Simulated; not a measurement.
The reference is PbS in the rock salt structure (space group Fm-3m, No. 225; a = 5.9027 Å). Axes: x, y, z lie along the cube axes.

Computed with an electronic-structure code, PBEsol, PAW, cutoff 420 eV, spin-orbit coupling left out.

Before the change:

| Property | Value |
|---|---|
| Shortest interatomic distance | 2.951 Å |

It is then changed as follows: biaxial strain −0.66 %, plane normal [001], relaxed out of plane (Cartesian); in-plane vectors clamped, the third vector and the atoms free.

### Question
What does the calculation give for the Pb–S distance along the plane normal after the change?

### Answer
The Pb–S distance along the plane normal grows slightly, from 2.951 Å to 2.955 Å, while the in-plane Pb–S distance shrinks to 2.932 Å with the clamped vectors.

### Question
What happens to the in-plane stress?

### Answer
The mean in-plane stress (compression positive) is +1.1 GPa.

### Question
What happens to the energy relative to the base?

### Answer
The energy increases by 1.1 meV/atom.

Stability against distortions was not tested.
